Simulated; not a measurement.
# Worked sum: energy of the reaction between neutral defects in AlN (wurtzite, P6₃mc)

Consider the energy of the reaction between neutral defects in AlN (wurtzite, P6₃mc). Reaction: cell B + 1/2 N2 (gas) → cell A. Negative: the products are lower in energy.

A: a supercell of 72 sites of AlN (wurtzite, P6₃mc) with one empty N site amid 4 Al; N off the lattice sites (3 Al at 1.81–1.99 Å and 1 Se at 1.86 Å); Se off the lattice sites (2 N at 1.86–2.26 Å and 3 Al at 2.14–2.38 Å); the closest two of these centres are 0.9 Å apart, the farthest 1.9 Å; spin state with PBE: no moments.

B: a supercell of 72 sites of AlN (wurtzite, P6₃mc) with Se on a N site (4 Al at 2.29–2.35 Å); an odd number of electrons; spin state with PBE: net moment 1.0 μB a cell.

Setting: static, neutral cells (PAW) whose structures rest at the PBE level. The program runs with its default PAW set. Other levels take these structures. The lattices are those relaxed with PBE, so at other levels the solids can be strained. Larger cells are relaxed from a start prepared with the learned potential CHGNet, on a coarser mesh till forces fall under 0.03 eV/Å, which some starts already meet. A dispersion term (D3(BJ), or D4 for r2SCAN) was computed beside these levels and is taken off wherever the name lacks it. Spin states are those reached from the starting moments, not proven ground states.

Total energies of the cells in eV, at zero smearing width. They compare only within one column; the weights balance every element.

```
cell                     atoms  weight        r2SCAN
-----------------------  -----  ------  ------------
A: AlN:N_i + Se_i + V_N     73      +1  -38894.06407
B: AlN:Se_N                 72      −1  -38512.62306
N2 (gas)                     2    −1/2    -769.61785
```

r2SCAN: (-38894.06407) − (-38512.62306) − 1/2 × (-769.61785) = 3.368 eV.

What follows from the r2SCAN value: Per mole of the reaction as written, 3.368 eV × 96.485 = 325.0 kJ.
